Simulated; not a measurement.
Start from SiC in the wurtzite structure (space group P6_3mc, No. 186; a = 3.0759 Å, c = 5.0477 Å). Axes: x lies along a and z along c of the hexagonal cell.

Calculations: PBEsol (plane waves to 420 eV, PAW, spin-orbit coupling left out).

One change was made to it. Results:

```json
[
 {"quantity": "band gap", "base": "2.12 eV", "after": "2.08 eV"},
 {"quantity": "pressure (mean of the normal stresses, compression positive)", "base": "0.1 kbar", "after": "55.5 kbar"},
 {"quantity": "gap character", "base": "indirect, Γ → K", "after": "indirect, Γ → K"},
 {"quantity": "smallest direct gap", "base": "3.86 eV", "after": "3.91 eV"}
]
```

Problem. Which of these changes matches the shifts?
A. isotropic strain −0.79 %
B. uniaxial strain ε_yy = −1.68 %
C. strain tensor (xx, yy, zz, yz, xz, xy) = (+0.26, −1.81, +0.34, +0.62, +0.29, −0.75) %

Solution. A, isotropic strain −0.79 %. For comparison, the band gap in the other runs: uniaxial strain ε_yy = −1.68 % gives 1.95 eV; strain tensor (xx, yy, zz, yz, xz, xy) = (+0.26, −1.81, +0.34, +0.62, +0.29, −0.75) % gives 1.89 eV.

Whether these cells are dynamically stable was not tested. Labels are those of the standard path for the cell's own space group.

The program is an electronic-structure code.
